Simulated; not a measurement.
Consider interstitial Na in BaS (Fm-3m), charge state +1. The step: several atoms move together, Na the farthest; the atom moves 3.21 Å along (0.00, -0.50, 0.00) of the unit cell; the moving atom starts with neighbours 4 Ba at 3.10; 4 S at 2.67 Å and ends with 4 Ba at 3.10; 4 S at 2.67 Å. A PBE band (plane-wave PAW, the Γ point alone, 64 host sites, 39 SCF runs with any check of the saddle's order, static, no finite-size correction) gives a forward barrier of 1.06 eV. The program found a first-order saddle point. The charge state is imposed; whether it is stable for some Fermi level was not computed. Sites that were not tried may lie lower.

Single points at the band's start and saddle point can refine it. Rough cost of one point, in units of the band's mean SCF on the same machine:

```json
[
 {"Level": "PBE, a 2×2×2 k-point mesh shifted by half a step", "Cost of one point": "about 8"},
 {"Level": "r2SCAN at 500 eV, the Γ point alone", "Cost of one point": "about 3"}
]
```

Problem. Which of these move the barrier by more than 0.1 eV, and how far does each move it?

Solution. PBE, a 2×2×2 k-point mesh shifted by half a step: +0.04 eV; r2SCAN at 500 eV, the Γ point alone: +0.13 eV. Each functional is compared with PBE at the same k-points.

The program is a first-principles code.
